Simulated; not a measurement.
Consider InAs in the zinc blende structure (space group F-43m, No. 216; a = 6.087 Å).

Now apply this change: every In is replaced by Al, then cell and atoms are relaxed.

Levels (PAW, earlier PAW set): PBEsol (420 eV, spin-orbit coupling left out); r2SCAN (500 eV, spin-orbit coupling left out); HSE06 (420 eV, no SOC); PBEsol+SOC (420 eV, with spin-orbit coupling); HSE06+SOC (420 eV, spin-orbit coupling included).

One geometry, relaxed with PBEsol, under each level:

Notes on the quantities. hole mass: degenerate bands, along [100].

The valence-band top lists the three highest levels at Γ (Kramers pairs under SOC), from the VBM.

| level | band gap | lowest conduction level above the VBM at special points | valence-band top at Γ | electron mass | hole mass | pressure |
|---|---|---|---|---|---|---|
| PBEsol | 1.34 eV | X 1.34 eV; Γ 1.91 eV; L 2.06 eV; K 2.16 eV | 0.00, 0.00, 0.00 eV | 0.86 mₑ along k, 0.24 mₑ across (at X) | 0.11, 0.48, 0.48 mₑ (at Γ) | 0.00 GPa |
| r2SCAN | 1.81 eV | X 1.81 eV; Γ 2.64 eV; L 2.63 eV; K 2.64 eV | – | 0.82 mₑ along k, 0.24 mₑ across (at X) | 0.14, 0.48, 0.48 mₑ (at Γ) | 0.08 GPa |
| HSE06 | 2.09 eV | X 2.09 eV; Γ 2.89 eV; L 2.90 eV | – | – | – | – |
| PBEsol+SOC | 1.25 eV | X 1.25 eV; Γ 1.81 eV; L 1.96 eV; K 2.05 eV | 0.00, 0.00, -0.30 eV | 0.86 mₑ along k, 0.24 mₑ across (at X) | 0.14, 0.46 mₑ (at Γ) | 0.00 GPa |
| HSE06+SOC | … | … | … | – | – | – |

Task: Give the withheld HSE06+SOC results.

Result: 
- HSE06+SOC, band gap: 1.99 eV
- HSE06+SOC, lowest conduction level above the VBM at special points: X 1.99 eV; Γ 2.79 eV; L 2.80 eV
- HSE06+SOC, valence-band top at Γ: 0.00, 0.00, -0.32 eV

Single points use the geometry relaxed with PBEsol. Their cutoffs differ, which shifts pressures a little. HSE06 gaps are upper bounds (no full band path). Differences between runs with and without spin-orbit coupling are approximate. Masses are band curvatures over ±0.01 Å⁻¹ around the edge. Along k means along the line from Γ to the band edge. No phonon test of stability was made. The runs without spin-orbit coupling are not spin-polarised. A zero or small gap of InAs can be the functional's error rather than a property of the material.
